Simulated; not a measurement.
Start of a relaxation of (SrSnO3)3/(NaTaO3)2 cubic perovskite (001) superlattice on SrSnO3 (SrSnO3 and NaTaO3 held in this type, which need not be the stable form; untilted, as the cell's symmetry holds it, where a distortion can lie lower):

```
CELL_PARAMETERS angstrom
      4.10695     0.00000     0.00000
      0.00000     4.10695     0.00000
      0.00000     0.00000    20.09310
ATOMIC_POSITIONS crystal
  Sr 0.00000 0.00000 0.00000
  O  0.50000 0.50000 0.00000
  Sn 0.50000 0.50000 0.10220
  O  0.50000 0.00000 0.10220
  O  0.00000 0.50000 0.10220
  Sr 0.00000 0.00000 0.20440
  O  0.50000 0.50000 0.20440
  Sn 0.50000 0.50000 0.30659
  O  0.50000 0.00000 0.30659
  O  0.00000 0.50000 0.30659
  Sr 0.00000 0.00000 0.40879
  O  0.50000 0.50000 0.40879
  Sn 0.50000 0.50000 0.51099
  O  0.50000 0.00000 0.51099
  O  0.00000 0.50000 0.51099
  Na 0.00000 0.00000 0.61044
  O  0.50000 0.50000 0.61044
  Ta 0.50000 0.50000 0.70714
  O  0.50000 0.00000 0.70714
  O  0.00000 0.50000 0.70714
  Na 0.00000 0.00000 0.80385
  O  0.50000 0.50000 0.80385
  Ta 0.50000 0.50000 0.90055
  O  0.50000 0.00000 0.90055
  O  0.00000 0.50000 0.90055
```

The numbers are results of PBE (plane waves to 420 eV, PAW), not measurements. Scalar-relativistic, without spin–orbit coupling; the runs are not spin-polarised. Its k-point mesh 9×9×2, Fermi–Dirac width 0.05 eV.

Held fixed: cell quantities a, b, angles; free forces relaxed under 0.02 eV/Å.

**Question.** What does it relax into, and how much energy is released?

**Answer.** The energy falls by 0.978 eV, and the end has space group P4mm, which the start had and the run cannot lower.

```
CELL_PARAMETERS angstrom
      4.10695     0.00000     0.00000
      0.00000     4.10695     0.00000
      0.00000     0.00000    20.27460
ATOMIC_POSITIONS crystal
  Sr 0.00000 0.00000 0.00692
  O  0.50000 0.50000 0.00011
  Sn 0.50000 0.50000 0.10400
  O  0.50000 0.00000 0.09729
  O  0.00000 0.50000 0.09729
  Sr 0.00000 0.00000 0.21221
  O  0.50000 0.50000 0.20394
  Sn 0.50000 0.50000 0.30751
  O  0.50000 0.00000 0.30153
  O  0.00000 0.50000 0.30153
  Sr 0.00000 0.00000 0.41640
  O  0.50000 0.50000 0.40761
  Sn 0.50000 0.50000 0.51089
  O  0.50000 0.00000 0.50509
  O  0.00000 0.50000 0.50509
  Na 0.00000 0.00000 0.60192
  O  0.50000 0.50000 0.61294
  Ta 0.50000 0.50000 0.70649
  O  0.50000 0.00000 0.71133
  O  0.00000 0.50000 0.71133
  Na 0.00000 0.00000 0.79258
  O  0.50000 0.50000 0.80756
  Ta 0.50000 0.50000 0.90221
  O  0.50000 0.00000 0.90682
  O  0.00000 0.50000 0.90682
```
